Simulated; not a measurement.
The parent structure is Ru in the hcp (Mg type) structure (space group P6_3/mmc, No. 194; a = 2.722 Å, c = 4.294 Å; relaxed with 0.1 eV smearing). Axes: x lies along a and z along c of the hexagonal cell.

Computed with Kohn–Sham DFT with the PBE functional, run with PAW and 420 eV plane waves, no spin-orbit coupling.

Strains are applied to the cell and any free atomic positions relax.

One change was made to it. Results:

| quantity | base | after |
|---|---|---|
| shortest interatomic distance | 2.661 Å | 2.624 Å |
| energy relative to the base (free energy F) | 0 meV/atom | +9.2 meV/atom |

**Question.** Which change produced these results?
A) tensor shear ε_xz = +2.00 %
B) tensor shear ε_xz = +0.86 %
C) tensor shear ε_xz = +0.57 %
D) tensor shear ε_xz = +1.71 %

**Answer.** D, tensor shear ε_xz = +1.71 %. For comparison, the energy relative to the base in the other runs: tensor shear ε_xz = +2.00 % gives +13 meV/atom; tensor shear ε_xz = +0.57 % gives +1.0 meV/atom; tensor shear ε_xz = +0.86 % gives +2.3 meV/atom.

Stability against distortions was not tested. All final runs are without spin polarisation.
